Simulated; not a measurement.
Base system: a 32-atom supercell of BeO in the wurtzite structure (space group P6_3mc, No. 186; a = 2.6928 Å, c = 4.3729 Å) at its relaxed geometry.

All numbers come from PBEsol, scalar-relativistic without spin-orbit coupling.

Base values:

| Item | Result |
|---|---|
| Pressure | 0.0 GPa |
| Gap of the supercell | 7.51 eV |

It is then changed as follows: one Be atom is replaced by Ba, atoms relaxed at fixed cell, starting from a slightly rattled geometry.

### Question
Estimate the effect on the total moment of the cell, pressure, gap of the supercell, largest displacement of a host atom from its site in the perfect cell and shift of the substituted atom off its lattice site.

### Answer
The total moment of the cell amounts to 0.0 μB; the pressure goes from zero to 25.7 GPa; the gap of the supercell decreases by 2.11 eV, from 7.51 eV to 5.40 eV; the largest displacement of a host atom from its site in the perfect cell is 0.68 Å; the shift of the substituted atom off its lattice site amounts to 0.19 Å.

The magnetic state is the one reached from the starting moments; the real material's order can differ, and small cells can't hold many antiferromagnetic ones. In so small a cell the defect repeats every few ångströms: this is an ordered compound, not a dilute defect. Seeded moments were not kept for Ba on a Be site. The defect cell is spin-polarised and ends with 0.0 μB.
